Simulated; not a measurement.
Unnamed-code run on La₃Pb (Pm-3m, 4 atoms in the cell): self-consistent single point.

Method of the run: LDA (PW92), PAW files made with PBE (plane waves; the unnamed code).

```
CELL_PARAMETERS angstrom
      5.03375     0.00000     0.00000
      0.00000     5.03375     0.00000
      0.00000     0.00000     5.03375
ATOMIC_POSITIONS crystal
  La 0.50000 0.50000 0.00000
  La 0.00000 0.50000 0.50000
  La 0.50000 0.00000 0.50000
  Pb 0.00000 0.00000 0.00000
```

Reference input (self-consistent single point, DFT, PBEsol, plane waves, PAW files made with PBE): kpoints.mp_grid.grid = 9 9 9; hamiltonian.xc = pbesol; hamiltonian.pseudopotentials = {kind: paw} (an earlier, softer set of the program's PAW files); scf.occupations.method = fermi_dirac; scf.occupations.width = 0.1 eV. This run's input differs from it in these lines:

Unnamed-code input:
```diff
@@ -13,3 +13,3 @@
 hamiltonian:
-  xc: pbesol
+  xc: lda
   pseudopotentials: { paw: { folder: ./paw }, kind: paw }
```

Output (repeated stretches shortened):

```
SCF iter   1: F=—  HF=-29839.914388 eV  |F-HF|=—  |Δ(HF+E_count)|=         —  Δρ=6.00e-2  dr2=1.84e1  ethr=3.10e-3  ⟨swp⟩=5.8  Hψ=4949  notcnv=0
all-band conjugate gradients solve this SCF's bands
preconditioner: auto → Kerker (q_TF=auto, 2.310 Å⁻¹)
SCF iter   2: F=—  HF=-29836.209217 eV  |F-HF|=—  |Δ(HF+E_count)|=    3.71e0  Δρ=3.04e-2  dr2=5.05e0  ethr=3.10e-3  ⟨swp⟩=4.5  Hψ=2147  notcnv=0  defer=1
   [... lines left out ...]
SCF iter   5: F=—  HF=-29834.865550 eV  |F-HF|=—  |Δ(HF+E_count)|=   1.47e-3  Δρ=3.85e-4  dr2=4.59e-4  ethr=1.29e-5  ⟨swp⟩=2.2  Hψ=1633  notcnv=0
SCF iter   6: F=—  HF=-29834.865430 eV  |F-HF|=—  |Δ(HF+E_count)|=   1.20e-4  Δρ=1.21e-4  dr2=1.95e-5  ethr=9.77e-7  ⟨swp⟩=2.2  Hψ=1771  notcnv=0
SCF iter   7: F=—  HF=-29834.865426 eV  |F-HF|=—  |Δ(HF+E_count)|=   4.63e-6  Δρ=2.34e-5  dr2=1.50e-6  ethr=4.14e-8  ⟨swp⟩=2.1  Hψ=1747  notcnv=0
SCF iter   8: F=-29834.865425 eV  HF=-29834.865425 eV  |F-HF|=1.29e-8  |Δ(HF+E_count)|=   1.96e-7  Δρ=5.13e-6  dr2=3.82e-8  ethr=2.13e-10  ⟨swp⟩=11.2  Hψ=7352  notcnv=0
SCF 1 converged in 8 iterations: F = -29834.865425 eV  dr2 = 3.82e-8
Free energy (F): -29834.865425 eV
Internal energy: -29834.696923 eV  (E = F + TS)
E sigma→0 (E₀):  -29834.781174 eV
Entropy (-TS):   -0.168502 eV (-42.126 meV/atom)
Fermi energy:    12.108861 eV
--- Forces (eV/Å), atoms counted from 1 ---
  atom   1  La    -0.00000000     0.00000000     0.00000000
   [... zero for the other atoms too ...]
--- Stress (GPa, compression-positive) ---
       -2.781825      -0.000000       0.000000
       -0.000000      -2.781825       0.000000
        0.000000       0.000000      -2.781825
  P = ⅓ Tr σ = -2.7818 GPa (-27.818 kbar)
  The stress holds the Pulay correction. Without it, at fixed plane waves, as pw.x and ABINIT print it: P = -2.7925 GPa
```

The run converged in 8 iterations. Against the reference run the pressure goes from -1.23 to -2.78 GPa.

The starting cell comes from a database of computed structures (which also holds hypothetical and non-ambient phases and stackings), without a prior relaxation at this level. Its lattice was rescaled by a random factor within 2.5 % of one. The unnamed code's pressure includes its estimate of the finite-basis (Pulay) stress.
